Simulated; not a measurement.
A calculation on CsGeI3 (R3m, No. 160, 5 atoms in the cell; start COD 4123710) returned lattice constant a 8.450 Å, lattice parameter c 10.841 Å, cohesive energy 2.60 eV/atom.

Task: Which level of theory produced these numbers?
A. PBEsol
B. PBE-D3(BJ)
C. LDA
D. r²SCAN

Result: D, r²SCAN

The others give: PBE-D3(BJ) 8.334 Å, 10.476 Å, 2.78 eV/atom; PBEsol 8.260 Å, 10.339 Å, 2.76 eV/atom; LDA 8.130 Å, 10.087 Å, 3.06 eV/atom.

Unless a cell is named, each level is at its own relaxed cell (LDA 38.49, PBE-D3(BJ) 42.01, PBEsol 40.72, r²SCAN 44.69 Å³/atom).

Caveats: the relaxation could not lower the start's symmetry, so the cell can be a saddle point above a distorted one (PBE-D3(BJ), PBEsol, LDA, r²SCAN). The program's density-functional and Hartree–Fock values are scalar-relativistic unless marked +SOC, with PAW data made under PBE.
